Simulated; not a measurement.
```yaml
crystal:
  lattice:
    - [2.51675, 0.00000, 0.00000]
    - [-1.25837, 2.17957, 0.00000]
    - [0.00000, 0.00000, 20.78965]
  atoms:
    - { symbol: C, position: [0.00000, 0.00000, 0.99950] }
    - { symbol: C, position: [0.00000, 0.00000, 0.07497] }
    - { symbol: C, position: [0.66667, 0.33333, 0.09996] }
    - { symbol: C, position: [0.66667, 0.33333, 0.17423] }
    - { symbol: C, position: [0.33333, 0.66667, 0.19925] }
    - { symbol: C, position: [0.33333, 0.66667, 0.27464] }
    - { symbol: C, position: [0.66667, 0.33333, 0.29984] }
    - { symbol: C, position: [0.66667, 0.33333, 0.37516] }
    - { symbol: C, position: [0.33333, 0.66667, 0.40036] }
    - { symbol: C, position: [0.33333, 0.66667, 0.47575] }
    - { symbol: C, position: [0.66667, 0.33333, 0.50077] }
    - { symbol: C, position: [0.66667, 0.33333, 0.57504] }
    - { symbol: C, position: [0.00000, 0.00000, 0.60003] }
    - { symbol: C, position: [0.00000, 0.00000, 0.67550] }
    - { symbol: C, position: [0.66667, 0.33333, 0.70050] }
    - { symbol: C, position: [0.66667, 0.33333, 0.77477] }
    - { symbol: C, position: [0.33333, 0.66667, 0.79976] }
    - { symbol: C, position: [0.33333, 0.66667, 0.87524] }
    - { symbol: C, position: [0.66667, 0.33333, 0.90023] }
    - { symbol: C, position: [0.66667, 0.33333, 0.97450] }
```

Level of theory: PBE (plane waves to 420 eV, PAW). No spin–orbit coupling; PBE gaps are too small against experiment. Its k-point mesh 9×9×2, Fermi–Dirac width 0.01 eV.

Question: Which polytype is this, and how does it compare with the cubic form?

Answer: C 10H (hchhhchchc), stacking ACBCBCACBC, hexagonality 60 %, space group P-6m2 (a stacking that need not occur in nature); +12.3 meV/atom against 3C, layer spacing over a = 0.8261 (ideal 0.8165).
